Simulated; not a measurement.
## Lattice constant a of SrSnO3 (I4/mcm, No. 140; start mp-12867; another space group than a measured phase of this formula) at several levels of theory

No measured value is used here.

```json
[
 {"level (code)": "LDA", "value (Å)": "5.601"},
 {"level (code)": "PBE", "value (Å)": "5.734"},
 {"level (code)": "PBEsol", "value (Å)": "5.661"},
 {"level (code)": "PBE-D3(BJ)", "value (Å)": "5.692"},
 {"level (code)": "PBE-D4", "value (Å)": "5.695"}
]
```

LDA, PBE, PBEsol, PBE-D3(BJ), PBE-D4: the relaxation could not lower the start's symmetry, so the cell can be a saddle point above a distorted one. The program's density-functional and Hartree–Fock values are scalar-relativistic unless marked +SOC, with PAW data made under PBE.

A start named mp-… is a Materials Project structure, which can be a computed phase never made.

The program is an electronic-structure code.
